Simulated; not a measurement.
We look at the energy change from cell B to cell A (P taken out, in a slab cell with six atoms a plane). Reaction: cell B → cell A + P (black phosphorus). A negative value means that the right-hand side lies lower.

Cell A: a slab of InP (zinc blende, F-43m) cut along (110), 71 atoms, rectangular cell of 11.79 × 12.50 Å (147.4 Å²), symmetry P1 within 0.02 Å, 11.0 Å thick under 15 Å of vacuum, in-plane vectors held at the crystal's; planes from bottom to top: P6 | In6 | In6P6 × 4 | In6P5, its two faces unlike (dipole correction applied); P missing from the crystal's sites; added, foreign or displaced atoms, within the planes: seven times In bound to 3 P at 2.53 Å; In bound to 3 P at 2.52–2.54 Å; In bound to 3 P at 2.52 Å; In bound to 3 P at 2.53–2.55 Å; In bound to 2 P at 2.57 Å; spin state with PBE: net moment 1.0 μB a cell, k-point mesh 2×2×1.
```yaml
crystal:
  lattice:
    - [11.78744, 0.00000, 0.00000]
    - [0.00000, 12.50246, 0.00000]
    - [0.00000, 0.00000, 26.41872]
  atoms:
    - { symbol: In, position: [0.00949, 0.24938, 0.37715] }
    - { symbol: In, position: [0.22373, 0.41616, 0.31865] }
    - { symbol: In, position: [0.00679, 0.91630, 0.53756] }
    - { symbol: In, position: [0.25830, 0.08344, 0.46303] }
    - { symbol: In, position: [0.97636, 0.58138, 0.68007] }
    - { symbol: In, position: [0.26357, 0.74732, 0.62284] }
    - { symbol: P, position: [0.11750, 0.58334, 0.29344] }
    - { symbol: P, position: [0.38411, 0.41607, 0.38204] }
    - { symbol: P, position: [0.13137, 0.24965, 0.45830] }
    - { symbol: P, position: [0.38152, 0.08436, 0.54192] }
    - { symbol: P, position: [0.13364, 0.91207, 0.61677] }
    - { symbol: P, position: [0.36489, 0.75599, 0.70863] }
    - { symbol: In, position: [0.00918, 0.58326, 0.37799] }
    - { symbol: In, position: [0.22424, 0.74965, 0.31960] }
    - { symbol: In, position: [0.00588, 0.24874, 0.53657] }
    - { symbol: In, position: [0.25736, 0.41663, 0.46133] }
    - { symbol: In, position: [0.97324, 0.91636, 0.68020] }
    - { symbol: In, position: [0.25487, 0.08048, 0.62219] }
    - { symbol: P, position: [0.11844, 0.91623, 0.29321] }
    - { symbol: P, position: [0.38374, 0.74961, 0.38356] }
    - { symbol: P, position: [0.13183, 0.58355, 0.45914] }
    - { symbol: P, position: [0.38452, 0.41661, 0.53850] }
    - { symbol: P, position: [0.13094, 0.24783, 0.61629] }
    - { symbol: P, position: [0.36407, 0.09267, 0.70673] }
    - { symbol: In, position: [0.00969, 0.91633, 0.37760] }
    - { symbol: In, position: [0.22477, 0.08265, 0.31955] }
    - { symbol: In, position: [0.01327, 0.58045, 0.53957] }
    - { symbol: In, position: [0.25760, 0.75048, 0.46304] }
    - { symbol: In, position: [0.97066, 0.24982, 0.68001] }
    - { symbol: In, position: [0.27073, 0.40613, 0.62153] }
    - { symbol: P, position: [0.11846, 0.24888, 0.29274] }
    - { symbol: P, position: [0.38446, 0.08265, 0.38350] }
    - { symbol: P, position: [0.13123, 0.91719, 0.45891] }
    - { symbol: P, position: [0.38256, 0.75063, 0.54135] }
    - { symbol: P, position: [0.14396, 0.57566, 0.61969] }
    - { symbol: In, position: [0.50971, 0.24934, 0.37708] }
    - { symbol: In, position: [0.72386, 0.41642, 0.31902] }
    - { symbol: In, position: [0.50784, 0.91786, 0.53768] }
    - { symbol: In, position: [0.75882, 0.08188, 0.46269] }
    - { symbol: In, position: [0.48888, 0.58455, 0.69437] }
    - { symbol: In, position: [0.75834, 0.75003, 0.62267] }
    - { symbol: P, position: [0.61793, 0.58337, 0.29309] }
    - { symbol: P, position: [0.88423, 0.41625, 0.38257] }
    - { symbol: P, position: [0.63390, 0.24907, 0.45759] }
    - { symbol: P, position: [0.87902, 0.08275, 0.54247] }
    - { symbol: P, position: [0.63190, 0.91782, 0.61788] }
    - { symbol: P, position: [0.87003, 0.74815, 0.70636] }
    - { symbol: In, position: [0.50943, 0.58304, 0.37764] }
    - { symbol: In, position: [0.72401, 0.74969, 0.31974] }
    - { symbol: In, position: [0.51089, 0.24968, 0.53617] }
    - { symbol: In, position: [0.75897, 0.41666, 0.46229] }
    - { symbol: In, position: [0.47157, 0.92408, 0.68157] }
    - { symbol: In, position: [0.75411, 0.08659, 0.62364] }
    - { symbol: P, position: [0.61749, 0.91614, 0.29361] }
    - { symbol: P, position: [0.88399, 0.74990, 0.38344] }
    - { symbol: P, position: [0.63229, 0.58271, 0.45854] }
    - { symbol: P, position: [0.88234, 0.41663, 0.54119] }
    - { symbol: P, position: [0.62849, 0.25457, 0.61814] }
    - { symbol: P, position: [0.86694, 0.08263, 0.70708] }
    - { symbol: In, position: [0.51005, 0.91583, 0.37838] }
    - { symbol: In, position: [0.72400, 0.08286, 0.31935] }
    - { symbol: In, position: [0.50885, 0.58448, 0.53744] }
    - { symbol: In, position: [0.75994, 0.74812, 0.46358] }
    - { symbol: In, position: [0.44727, 0.26785, 0.67182] }
    - { symbol: In, position: [0.75717, 0.41977, 0.62117] }
    - { symbol: P, position: [0.61843, 0.24946, 0.29258] }
    - { symbol: P, position: [0.88415, 0.08272, 0.38298] }
    - { symbol: P, position: [0.63303, 0.91496, 0.45934] }
    - { symbol: P, position: [0.88420, 0.74721, 0.54248] }
    - { symbol: P, position: [0.62979, 0.58522, 0.61802] }
    - { symbol: P, position: [0.86615, 0.41711, 0.70593] }
```

Cell B: a slab of InP (zinc blende, F-43m) cut along (110), 72 atoms, rectangular cell of 11.79 × 12.50 Å (147.4 Å²), symmetry Pmn2₁ within 0.02 Å, 10.9 Å thick under 15 Å of vacuum, in-plane vectors held at the crystal's; planes from bottom to top: P6 | In6 | In6P6 × 4 | In6 | P6; added, foreign or displaced atoms, within the planes: 12 times In bound to 3 P at 2.53 Å; spin state with PBE: run without spin, k-point mesh 2×2×1.
```xyz
72
Lattice="11.7874 0.0000 0.0000 0.0000 12.5025 0.0000 0.0000 0.0000 26.4187" Properties=species:S:1:pos:R:3 pbc="T T T"
In     0.1099     3.1256     9.9760
In     2.6380     5.2094     8.4351
In     0.0976    11.4606    14.1948
In     3.0445     1.0419    12.2239
In    -0.3089     7.2931    17.9837
In     3.0568     9.3768    16.4427
P      1.3891     7.2931     7.7425
P      4.5235     5.2094    10.1176
P      1.5559     3.1256    12.1154
P      4.5027     1.0419    14.3033
P      1.5766    11.4606    16.3011
P      4.3360     9.3768    18.6762
In     0.1099     7.2931     9.9760
In     2.6380     9.3768     8.4351
In     0.0976     3.1256    14.1948
In     3.0445     5.2094    12.2239
In    -0.3089    11.4606    17.9837
In     3.0568     1.0419    16.4427
P      1.3891    11.4606     7.7425
P      4.5235     9.3768    10.1176
P      1.5559     7.2931    12.1154
P      4.5027     5.2094    14.3033
P      1.5766     3.1256    16.3011
P      4.3360     1.0419    18.6762
In     0.1099    11.4606     9.9760
In     2.6380     1.0419     8.4351
In     0.0976     7.2931    14.1948
In     3.0445     9.3768    12.2239
In    -0.3089     3.1256    17.9837
In     3.0568     5.2094    16.4427
P      1.3891     3.1256     7.7425
P      4.5235     1.0419    10.1176
P      1.5559    11.4606    12.1154
P      4.5027     9.3768    14.3033
P      1.5766     7.2931    16.3011
P      4.3360     5.2094    18.6762
In     6.0036     3.1256     9.9760
In     8.5317     5.2094     8.4351
In     5.9913    11.4606    14.1948
In     8.9382     1.0419    12.2239
In     5.5848     7.2931    17.9837
In     8.9505     9.3768    16.4427
P      7.2829     7.2931     7.7425
P     10.4172     5.2094    10.1176
P      7.4496     3.1256    12.1154
P     10.3965     1.0419    14.3033
P      7.4704    11.4606    16.3011
P     10.2297     9.3768    18.6762
In     6.0036     7.2931     9.9760
In     8.5317     9.3768     8.4351
In     5.9913     3.1256    14.1948
In     8.9382     5.2094    12.2239
In     5.5848    11.4606    17.9837
In     8.9505     1.0419    16.4427
P      7.2829    11.4606     7.7425
P     10.4172     9.3768    10.1176
P      7.4496     7.2931    12.1154
P     10.3965     5.2094    14.3033
P      7.4704     3.1256    16.3011
P     10.2297     1.0419    18.6762
In     6.0036    11.4606     9.9760
In     8.5317     1.0419     8.4351
In     5.9913     7.2931    14.1948
In     8.9382     9.3768    12.2239
In     5.5848     3.1256    17.9837
In     8.9505     5.2094    16.4427
P      7.2829     3.1256     7.7425
P     10.4172     1.0419    10.1176
P      7.4496    11.4606    12.1154
P     10.3965     9.3768    14.3033
P      7.4704     7.2931    16.3011
P     10.2297     5.2094    18.6762
```

Reference: P (black phosphorus, Cmce), 4 atoms in the cell, k-point mesh 10×8×10 on the run's own vectors. Conventional cell: a = 3.323 Å, b = 10.194 Å, c = 4.161 Å, α = β = γ = 90.00°.

Computed with an electronic-structure code (plane waves, PAW), the program's default PAW set, cutoff 420 eV. The structures are at rest with PBE+D3(BJ), within the held lattices; other levels are single points on them. Neutral cells; Fermi-Dirac smearing of at most 0.05 eV in the solids, energies taken to zero width. The lattices are those relaxed with PBE+D3(BJ), so at other levels the solids can be strained, which adds to the spread. Larger cells are relaxed from a start prepared with the learned potential CHGNet, on a coarser mesh till forces fall under 0.03 eV/Å, which some starts already meet. A dispersion term (D3(BJ), or D4 for r2SCAN) was computed beside these levels and is taken off wherever the name lacks it. Space groups of crystals are read within 0.01 Å. No zero-point or thermal terms. No structure search was made; lower ones may exist. The runs are scalar-relativistic, without spin-orbit coupling. Spin states are those reached from the starting moments, not proven ground states. Values are for these cell sizes. Cell B has symmetry Pmn2₁ within 0.02 Å and got no random move, so less symmetric positions, which may lie lower, weren't tried.

**Question.** What is the computed value (PBE+D3(BJ))?

**Answer.** 1.28 eV, for cell B → cell A + P (black phosphorus).

**Question.** How does the value move with the functional?

**Answer.** 
```json
[
 {"Level": "PBE", "value (eV)": "1.37", "less PBE+D3(BJ)": "0.09"}
]
```

The levels shown span 0.09 eV, from PBE+D3(BJ) (1.28) to PBE (1.37).

The program is a quantum-chemistry and plane-wave code.
